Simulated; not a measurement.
Input for TaS2 alone, frozen as in the stack (TaS2 trigonal-prismatic (1H)):

Input:
```yaml
crystal:
  lattice:
    - [3.312845022, 0.0, 0.0]
    - [-1.656422511, 2.869007948, 0.0]
    - [0.0, 0.0, 27.38]
  atoms:
    - { symbol: S, position: [0.666666667, 0.333333333, 0.57862505] }
    - { symbol: Ta, position: [0.333333333, 0.666666667, 0.636013568] }
    - { symbol: S, position: [0.666666667, 0.333333333, 0.693423333] }
  symmetry: { detect: true }
basis:
  ecutwfc: 420
  ecutrho_ratio: 4
  xc_grid: 2
kpoints:
  mp_grid: { grid: [15, 15, 1] }
hamiltonian:
  xc: pbe
  dispersion: none
  pseudopotentials: { kind: paw }
scf:
  n_extra_bands: 13
  occupations: { method: fermi_dirac, width: 0.05 }
output:
  forces: true
  eigenvalues: true
efield:
  axis: 3
  dipole_correction: true
```

The numbers are results of PBE (plane waves to 420 eV, PAW), not measurements. Scalar-relativistic, without spin–orbit coupling; the runs are not spin-polarised. Its k-point mesh 15×15×1, Fermi–Dirac width 0.05 eV. A dipole correction is on.

### Question
Write the closing report of this run, without the band table and long remarks, to eight decimals at most.

### Answer
```
SCF converged after 8 iterations
an eigenvalue changed by more than its tolerance at an iteration that met the thresholds in force, so the SCF went on 1 time …
Free energy (F): -11739.559774 eV
Harris-Foulkes:  -11739.559774 eV  (|F-HF|=1.96e-8)
Internal energy: -11739.541034 eV  (E = F + TS)
E sigma→0 (E₀):  -11739.550404 eV
Entropy (-TS):   -0.018741 eV (-6.247 meV/atom)
Fermi energy:    -2.442791 eV
Dipole field:    D = -0.000058 V/Å  (p = -0.000083 e·Å, saw-weighted, corrected)
Work function:   Φ+ = 5.9042 eV   Φ− = 5.9026 eV
Levels:          The Fermi level and band energies are counted from a zero that moves with the ramp; work functions are not
--- Per-component energies (eV) ---
  E_band       = -491.252320
  E_kinetic    = 580.109991
  E_local      = -20431.449229  (includes V_loc(G=0)·N_el)
  E_nonlocal   = 71.118571
  E_hartree    = 9895.735811
  E_xc         = -413.118252
  E_vxc        = -379.462874  (∫ρ·V_xc dr)
  E_paw        = -9597.239483  (= ΣΔE_a)
  E_vpaw       = -123.040944  (= ΣTr[D̂ρ^β])
  E_aug_tail   = 0.000157  (compensation charges beyond the density's cutoff)
  E_efield     = 0.000000  (sawtooth field / dipole correction)
  E_vefield    = 0.000000  (∫n·V_field dr)
  E_ewald      = 8155.301401
  E_smearing   = -0.018741  (= −TS)
  E_closure    = 0.000000  (closes the sum)
  Σ components = -11739.559774   (vs F -11739.559774, Δ=0.00e0)
--- Forces (eV/Å), atoms counted from 1 ---
  atom   1  S     0.00000000    0.00000000    -0.00181952
  atom   2  Ta     0.00000000    0.00000000     0.00668740
  atom   3  S     0.00000000    0.00000000    -0.00485481
  max |Σ_I F_I| component: 1.31e-5 eV/Å
```

Cost: roughly 8 core-seconds.
